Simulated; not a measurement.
Reference: MoS$_{2}$ (R3m), PBEsol+D3BJ with spin-orbit coupling, rigid bands (plane waves, PAW); axes and stresses refer to this cell.

```
MoS2
1.0
    1.55784     0.89942     5.78523
   -1.55784     0.89942     5.78523
    0.00000    -1.79884     5.78523
Mo S
1 2
Direct
  0.99973   0.99973   0.99973
  0.42298   0.42298   0.42298
  0.24330   0.24330   0.24330
```

electron mass along x: 0.65 mₑ
Seebeck coefficient, p-type 1e19 cm⁻³: 240 μV/K
hole mass along x: 0.48 mₑ

Change: biaxial stress xx = yy = 1 GPa (compression positive). What happens to electron mass along x, Seebeck coefficient, p-type 1e19 cm⁻³, hole mass along x?

electron mass along x moves little, to 0.63 mₑ; Seebeck coefficient, p-type 1e19 cm⁻³ moves little, to 242 μV/K; hole mass along x rises to 0.49 mₑ.

Change: biaxial stress xx = yy = 2 GPa (compression positive). What happens to electron mass along x, Seebeck coefficient, p-type 1e19 cm⁻³, hole mass along x?

electron mass along x drops to 0.61 mₑ; Seebeck coefficient, p-type 1e19 cm⁻³ moves little, to 245 μV/K; hole mass along x rises to 0.52 mₑ.

Masses are for dilute carriers at 300 K, harmonic means over directions unless an axis is named. Seebeck coefficients are for the stated density at 300 K, with one relaxation time for all states and whether or not that doping can be reached. Stresses and pressures are the targets of the relaxation.  The structure type is held under load, also where the real crystal would transform.

MoS2 (R3m) is not the form stable at room temperature and pressure; it is a metastable, high-pressure, high- or low-temperature or hypothetical form. PBEsol with a dispersion correction tends to overbind, so the cell can be several per cent short, in bad cases over ten, which usually narrows a gap: MoS2 (R3m).
